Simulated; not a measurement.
**A computed series for AlAs: response to strain**

Take AlAs in the wurtzite structure (space group P6_3mc, No. 186; a = 4.041 Å, c = 6.644 Å; a model cell, its experimental status unchecked) as the base. Axes: x lies along a and z along c of the hexagonal cell.

Strains are applied to the cell and any free atomic positions relax; under biaxial strain the out-of-plane vector relaxes too; under stress the whole cell relaxes.

Levels (PAW): PBE (420 eV, no spin-orbit coupling); PBEsol (420 eV, scalar-relativistic without spin-orbit coupling).

The base cell above is that of PBE; each level relaxes its own structures.

```csv
case,"volume per atom, PBE","volume per atom, PBEsol"
"biaxial strain −1.05 %, plane normal [001], relaxed out of plane",23.11 Å³,22.48 Å³
"biaxial strain +1.47 %, plane normal [001], relaxed out of plane",24.03 Å³,___
"biaxial strain +4.29 %, plane normal [001], relaxed out of plane",25.11 Å³,___
"biaxial strain +4.36 %, plane normal [001], relaxed out of plane",25.14 Å³,24.38 Å³
"uniaxial stress, 2 GPa compression along z",23.27 Å³,22.64 Å³
```

**Question.** What belongs in the blanks?

**Answer.** 
- biaxial strain +1.47 %, plane normal [001], relaxed out of plane, volume per atom, PBEsol: 23.35 Å³
- biaxial strain +4.29 %, plane normal [001], relaxed out of plane, volume per atom, PBEsol: 24.36 Å³

PBE lies above PBEsol in every row, by 0.63 Å³ to 0.76 Å³. They put the cases in the same order.

Beyond what the load breaks, stability against distortions was not tested. This is not the structure that AlAs has at room temperature and ambient pressure.
